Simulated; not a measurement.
System: chalcopyrite LiInTe₂. Method: r²SCAN+rVV10 (PAW).

From the output:

```
Relaxation: its limit of steps is 80 (relax.max_steps)
Crystal: 8 atoms, lattice volume = 256.094 Å³
Basis set: ecut = 560 eV, 7681 PW (Γ), exchange–correlation on 180×180×180 points (27 copies of the dense FFT grid, shifted against one another)
Bands: 58, of which v1, the nominal top of the filled ones, is band 48 counted from 1 (47 counted from 0)
Symmetry: 8 space group operations
Space group: I-42d (ITA 122), of the structure as read, at distance tolerance 6.4e-5 Å
k-points: 59 of 512 (time reversal used)
Functional: x = r2scan, c = r2scan + rvv10(b = 11.95, C = 0.0093); τ floored in thin density (d = 2e-4 eV/Å³)
SCF iter   1: F=—  HF=-39607.118335 eV  |F-HF|=—  |Δ(HF+E_count)|=         —  Δρ=4.14e-3  dr2=2.88e-2  dr2_τ=1.58e-2
SCF iter   2: F=—  HF=-39607.180159 eV  |F-HF|=—  |Δ(HF+E_count)|=   6.18e-2  Δρ=1.88e-3  dr2=7.75e-3  dr2_τ=1.81e-4
  ...
SCF 1 converged in 7 iterations: F = -39607.181127 eV  dr2 = 7.61e-9
Crystal: 8 atoms, lattice volume = 256.094 Å³
Basis set: ecut = 560 eV, 7697 PW (Γ), exchange–correlation on 180×180×180 points (27 copies of the dense FFT grid, shifted against one another)
Initial density: handed on by an earlier stage of this run
  ...
Crystal: 8 atoms, lattice volume = 256.094 Å³
SCF 4 converged in 5 iterations: F = -39607.184281 eV  dr2 = 3.73e-10
Crystal: 8 atoms, lattice volume = 256.094 Å³
Basis set: ecut = 560 eV, 7705 PW (Γ), exchange–correlation on 180×180×180 points (27 copies of the dense FFT grid, shifted against one another)
SCF 5 converged in 8 iterations: F = -39607.184292 eV  dr2 = 2.66e-12
Crystal: 8 atoms, lattice volume = 256.094 Å³
SCF iter   3: F=—  HF=-39607.184293 eV  |F-HF|=—  |Δ(HF+E_count)|=   4.76e-9  Δρ=1.22e-6  dr2=1.57e-10  dr2_τ=1.62e-9
SCF iter   4: F=-39607.184293 eV  HF=-39607.184293 eV  |F-HF|=1.46e-11  |Δ(HF+E_count)|=   3.62e-9  Δρ=6.04e-8  dr2=1.92e-12  dr2_τ=3.47e-12
SCF 6 converged in 4 iterations: F = -39607.184293 eV  dr2 = 1.92e-12
SCF converged after 4 iterations
Free energy (F): -39607.184293 eV
Internal energy: -39607.184293 eV  (E = F + TS)
E sigma→0 (E₀):  -39607.184293 eV
Fermi energy:    6.113662 eV
--- Forces (eV/Å), atoms counted from 1 ---
  atom   1  Li     0.00000000     0.00000000     0.00000000
  atom   2  Li     0.00000000    -0.00000000     0.00000000
  atom   3  In    -0.00000000    -0.00000000    -0.00000000
  atom   4  In    -0.00000000     0.00000000    -0.00000000
  atom   5  Te     0.00002168     0.00000000     0.00000000
  atom   6  Te    -0.00000000    -0.00002168    -0.00000000
  atom   7  Te    -0.00002168    -0.00000000    -0.00000000
  atom   8  Te     0.00000000     0.00002168     0.00000000
--- Stress (GPa, compression-positive) ---
        0.581006       0.000000       0.000000
        0.000000       0.581006      -0.000000
       -0.000000      -0.000000       0.581137
  P = ⅓ Tr σ = 0.5810 GPa (5.810 kbar)
```

Question: Write an input file that could have produced this run (the log leaves some choices open).

Answer: One answer among several that fit: 
Input:
```yaml
crystal:
  lattice:
    - [-3.1982882577, 3.1982882577, 6.2589932409]
    - [3.1982882577, -3.1982882577, 6.2589932409]
    - [3.1982882577, 3.1982882577, -6.2589932409]
  atoms:
    - { symbol: Li, position: [0.0, 0.0, 0.0] }
    - { symbol: Li, position: [0.75, 0.25, 0.5] }
    - { symbol: In, position: [0.5, 0.5, 0.0] }
    - { symbol: In, position: [0.25, 0.75, 0.5] }
    - { symbol: Te, position: [0.875, 0.8828206987, 0.5078206987] }
    - { symbol: Te, position: [0.1171793013, 0.625, -0.0078206987] }
    - { symbol: Te, position: [0.375, 0.3671793013, 0.4921793013] }
    - { symbol: Te, position: [0.6328206987, 0.125, 1.0078206987] }
basis:
  ecutwfc: 560
  ecutrho_ratio: 4
  xc_grid: 3
kpoints:
  mp_grid: { grid: [8, 8, 8] }
hamiltonian:
  xc: r2scan
  dispersion: rvv10
  pseudopotentials: { kind: paw }
scf:
  occupations: { method: fermi_dirac, width: 0.01 }
output:
  forces: true
  stress: true
  eigenvalues: true
relax:
  f_tol: 0.004
  escape_saddle: false
  max_steps: 80
  cell: { stress_tol: 0.02, fix: [volume] }
```

The cell is one volume of an energy–volume scan, off the minimum.

The PAW data were made under PBE.

It cost very roughly 23 core-minutes of CPU time.
